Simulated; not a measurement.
Starting structure for the (110) surface of germanium, Sn on one of 2 surface atoms, H on every dangling bond (bottom of the slab: built like the top, H on every dangling bond, free).

```xyz
18
Lattice="4.0729 0.0000 0.0000 0.0000 5.7600 0.0000 0.0000 0.0000 31.0000" Properties=species:S:1:pos:R:3 pbc="T T T"
Ge     0.0000     0.0000     9.3130
Ge     2.0365     4.3200     9.3130
Ge     2.0365     2.8800    11.3495
Ge     0.0000     1.4400    11.3495
Ge     0.0000     0.0000    13.3859
Ge     2.0365     4.3200    13.3859
Ge     2.0365     2.8800    15.4224
Ge     0.0000     1.4400    15.4224
Ge     0.0000     0.0000    17.4589
Ge     2.0365     4.3200    17.4589
Ge     2.0365     2.8800    19.4953
Ge     0.0000     1.4400    19.4953
Sn     0.0000     0.0000    21.5318
Ge     2.0365     4.3200    21.5318
H      0.0000     0.9064     8.0311
H      2.0365     3.4136     8.0311
H      0.0000     1.0161    22.9689
H      2.0365     3.4136    22.8137
```

Computed with PBE (plane waves to 420 eV, PAW).

Slab: 18 atoms, 14.9 Å thick at the start with caps and adatoms; k 7x5x1, smearing 0.025 eV, dipole-corrected; 2 atoms held, the rest relaxed; start symmetry kept, larger cells not searched; no spin, no spin-orbit, no U. Held atoms (counted from 1): 7, 8.

Q: Which atoms move most when this structure relaxes, how far, and what energy is gained?

A: the energy falls by 0.23 eV. In PBE it lies 0.13 eV a 1x1 cell over the lowest computed structure of the same composition (Sn on one of 2 atoms under the surface, H on every dangling bond). Moves over a fifth of the largest (Å, atoms counted from 1):

| atom | Δx | Δy | Δz |
|---|---|---|---|
| H18 | 0.00 | -0.28 | -0.05 |
| Ge14 | 0.00 | -0.19 | 0.04 |
| Sn13 | 0.00 | -0.04 | 0.13 |
| H17 | 0.00 | -0.06 | 0.12 |
| H16 | 0.00 | 0.04 | 0.06 |
| H15 | 0.00 | -0.04 | 0.06 |
| Ge1 | 0.00 | -0.02 | 0.06 |
| Ge2 | 0.00 | 0.02 | 0.06 |

Path of the relaxation:

| step | E − E_final (eV) | largest force component (eV/Å) |
|---|---|---|
| 1 | 0.229 | 1.490 |
| 2 | 0.038 | 0.567 |
| 3 | 0.002 | 0.090 |
| 4 | 0.000 | 0.027 |
| 5 | 0.000 | 0.018 |
